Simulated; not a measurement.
A computed series for SnO2: alloy series

Consider SnO2 in the rutile structure (space group P4_2/mnm, No. 136).

```
CELL_PARAMETERS angstrom
      4.75851     0.00000     0.00000
      0.00000     4.75851     0.00000
      0.00000     0.00000     3.20013
ATOMIC_POSITIONS crystal
  Sn 0.00000 0.00000 0.00000
  Sn 0.50000 0.50000 0.50000
  O  0.30590 0.30590 0.00000
  O  0.80590 0.19410 0.50000
  O  0.19410 0.80590 0.50000
  O  0.69410 0.69410 0.00000
```

The other end (x = 1) is PbO2 in the rutile structure (space group P4_2/mnm, No. 136): 14.11 Å³/atom, gap zero.

Pb replaces a fraction x of Sn; each row is one arrangement (x, atoms in the cell, starting space group or random), fully relaxed.

Computed with r2SCAN, no spin-orbit coupling, earlier PAW set.

Notes on the quantities. mixing energy: to 0.01 eV only: unlike meshes or grids.

```tsv
variant	band gap	density	mixing energy	shortest interatomic distance
base	1.79 eV	6.91 g/cm³	–	3.890 bohr
x(Pb) = 0.25, 12 atoms, Immm	0.88 eV	7.63 g/cm³	+0.01 eV/atom	3.884 bohr
x(Pb) = 0.5, 12 atoms, I4_1md	0.19 eV	8.28 g/cm³	+0.01 eV/atom	3.894 bohr
x(Pb) = 0.5, 6 atoms, Cmmm	0.24 eV	8.27 g/cm³	+0.02 eV/atom	3.879 bohr
x(Pb) = 0.5, 12 atoms, P2_1/c	0.21 eV	8.29 g/cm³	+0.01 eV/atom	3.877 bohr
x(Pb) = 0.75, 12 atoms, C2/m	zero	8.86 g/cm³	+0.01 eV/atom	3.921 bohr
x(Pb) = 0.75, 12 atoms, Immm	zero	8.86 g/cm³	+0.01 eV/atom	3.923 bohr
x(Pb) = 0.75, 12 atoms, Pmmm	zero	8.85 g/cm³	+0.02 eV/atom	3.928 bohr
```

These are small ordered cells, not random alloys; other orderings at the same x differ. With Pb present, leaving out spin-orbit coupling can change the band edges. No phonon test of stability was made. All final runs are without spin polarisation. Gaps under 0.05 eV, about the width of the smearing, are given as zero. The zero or small gap of PbO2, SnPbO4 and SnPb3O8 can change with the level of theory.
